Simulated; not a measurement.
Start of a relaxation of bcc Mo (1 1 1) on zinc-blende InAs (1 1 1) (film strained to the substrate, faces as cut), prepared with a machine-learned potential:

```yaml
crystal:
  lattice:
    - [4.37394, 0.00000, 0.15548]
    - [2.18697, 3.78794, -0.06248]
    - [-1.29710, -2.87964, 23.53370]
  atoms:
    - { symbol: As, position: [0.71201, 0.96678, 0.07115] }
    - { symbol: As, position: [0.82611, 0.64185, 0.22211] }
    - { symbol: As, position: [0.20267, 0.03673, 0.37387] }
    - { symbol: As, position: [0.25293, 0.78281, 0.57628] }
    - { symbol: In, position: [0.39949, 0.57694, 0.01724] }
    - { symbol: In, position: [0.50001, 0.27719, 0.18248] }
    - { symbol: In, position: [0.88826, 0.66216, 0.33439] }
    - { symbol: In, position: [0.96765, 0.22315, 0.48178] }
    - { symbol: Mo, position: [0.56020, 0.17551, 0.63583] }
    - { symbol: Mo, position: [0.90799, 0.47579, 0.60270] }
    - { symbol: Mo, position: [0.85554, 0.60127, 0.72256] }
    - { symbol: Mo, position: [0.20496, 0.89523, 0.68525] }
    - { symbol: Mo, position: [0.15322, 0.02266, 0.80449] }
    - { symbol: Mo, position: [0.50430, 0.31190, 0.76306] }
    - { symbol: Mo, position: [0.45237, 0.44199, 0.88635] }
    - { symbol: Mo, position: [0.80343, 0.73065, 0.84417] }
    - { symbol: Mo, position: [0.75520, 0.85243, 0.96014] }
    - { symbol: Mo, position: [0.10272, 0.15043, 0.92637] }
```

Method: PBE (plane waves to 420 eV, PAW). No spin–orbit coupling; the runs are not spin-polarised. Its k-point mesh 8×8×1, Fermi–Dirac width 0.05 eV.

Held fixed: cell quantities a, b, gamma; free forces relaxed under 0.04 eV/Å.

Problem. What does it relax into, and how much energy is released?

Solution. The energy falls by 0.390 eV, and the end has space group P1.

```yaml
crystal:
  lattice:
    - [4.37224, 0.00221, 0.19760]
    - [2.19081, 3.78295, -0.15768]
    - [-1.07759, -3.59249, 23.70729]
  atoms:
    - { symbol: As, position: [0.64132, 0.04788, 0.06791] }
    - { symbol: As, position: [0.88042, 0.57042, 0.22020] }
    - { symbol: As, position: [0.10645, 0.11710, 0.37460] }
    - { symbol: As, position: [0.31244, 0.70232, 0.57186] }
    - { symbol: In, position: [0.34291, 0.64382, 0.01684] }
    - { symbol: In, position: [0.57217, 0.18624, 0.18321] }
    - { symbol: In, position: [0.79975, 0.72963, 0.33513] }
    - { symbol: In, position: [0.03549, 0.25886, 0.48880] }
    - { symbol: Mo, position: [0.59771, 0.13165, 0.64323] }
    - { symbol: Mo, position: [0.95558, 0.41592, 0.60727] }
    - { symbol: Mo, position: [0.87581, 0.57638, 0.72415] }
    - { symbol: Mo, position: [0.23546, 0.85662, 0.68571] }
    - { symbol: Mo, position: [0.15542, 0.01797, 0.80364] }
    - { symbol: Mo, position: [0.51646, 0.29534, 0.76249] }
    - { symbol: Mo, position: [0.43445, 0.46051, 0.88308] }
    - { symbol: Mo, position: [0.79516, 0.73873, 0.84272] }
    - { symbol: Mo, position: [0.71767, 0.89493, 0.95713] }
    - { symbol: Mo, position: [0.07438, 0.18115, 0.92227] }
```
